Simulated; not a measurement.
Terminations of the (011) face of orthorhombic GeSe against the chemical potential of Se. Δμ(Se) runs from -0.55 eV (Ge-rich) to 0 (Se-rich), a span set by the bulk's formation energy; reservoirs: germanium, trigonal Se. Values are surface energies in J/m², without vibrational terms. Labels give the top and bottom planes; other terminations than these are not in the comparison.

Level of theory: PBE with D3(BJ) dispersion (plane waves to 420 eV, PAW).

Terminations: 2 Ge / 2 Ge (stoichiometric); 2 Se / 2 Se (stoichiometric); 2 Ge / 2 Ge (excess 4 Ge).

Problem. Which termination is lowest at each limit, and at what surface energy?

Solution. Ge-rich: 2 Ge / 2 Ge (stoichiometric), 0.43 J/m²; Se-rich: 2 Ge / 2 Ge (stoichiometric), 0.43 J/m².
